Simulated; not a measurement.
**Fe8N: element substitutions**

The parent structure is Fe$_{8}$N (space group I4/mmm, No. 139; a = 5.569 Å, c = 6.143 Å; ferromagnetic; a cell from a computed database, its experimental status unchecked).

Each row replaces one element on all its sites; cell and atoms are relaxed.

Computed with plane-wave PAW DFT at the PBEsol level (unnamed code 420 eV), no spin-orbit coupling.

| variant | density | space group | shortest interatomic distance |
|---|---|---|---|
| base | 8.03 g/cm³ | I4/mmm (No. 139) | 1.802 Å |
| Fe → B | 2.76 g/cm³ | I4/mmm (No. 139) | 1.307 Å |
| Fe → Os | 21.58 g/cm³ | Fm-3m (No. 225) | 2.064 Å |
| N → As | 7.53 g/cm³ | I4/mmm (No. 139) | 2.139 Å |

The magnetic state is the one reached from the starting moments; the real material's order can differ, and small cells can't hold many antiferromagnetic ones. Stability against distortions was not tested. As relaxed here, B8N, Os8N and Fe8As are hypothetical phases, not in the database extracts checked. Spin-polarised in the final run: base and Fe8As; the other runs are not. An odd electron count without spin: B8N and Os8N. B8N and Os8N changed shape or symmetry markedly on relaxing and may have left the parent's structure type; Os8N went from tetragonal to cubic.
